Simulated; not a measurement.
**CuAu under a change: uniaxial strain ε_xx = +1.50 %**

Base system: CuAu (space group P4/mmm, No. 123; a = 2.8694 Å, c = 3.6452 Å; relaxed with 0.1 eV smearing). Axes: x, y, z lie along a, b, c of the conventional cell.

It is then changed as follows: uniaxial strain ε_xx = +1.50 %, all other strain components held at zero, atoms relaxed at fixed cell.

Computed with an electronic-structure code, PBE, PAW, cutoff 420 eV, no SOC. Settings: 20×20×16 k-points, 0.1 eV Fermi–Dirac smearing.

```json
[
 {"quantity": "space group", "base": "P4/mmm (No. 123)", "changed": "Pmmm (No. 47)", "shift": "–"},
 {"quantity": "shortest interatomic distance", "base": "2.727 Å", "changed": "2.739 Å", "shift": "+0.0114 Å"},
 {"quantity": "energy relative to the base (free energy F)", "base": "0 meV/atom", "changed": "+1.6 meV/atom", "shift": "+1.6 meV/atom"},
 {"quantity": "pressure (mean of the normal stresses, compression positive)", "base": "0.0 GPa", "changed": "-2.0 GPa", "shift": "-2.0 GPa"},
 {"quantity": "band gap", "base": "zero", "changed": "zero", "shift": "–"},
 {"quantity": "stress (xx, yy, zz, yz, xz, xy; compression positive)", "base": "–", "changed": "(-2.3, -1.8, -1.9, 0.0, 0.0, 0.0) GPa", "shift": "–"}
]
```

Stability against distortions was not tested. The final runs are not spin-polarised.
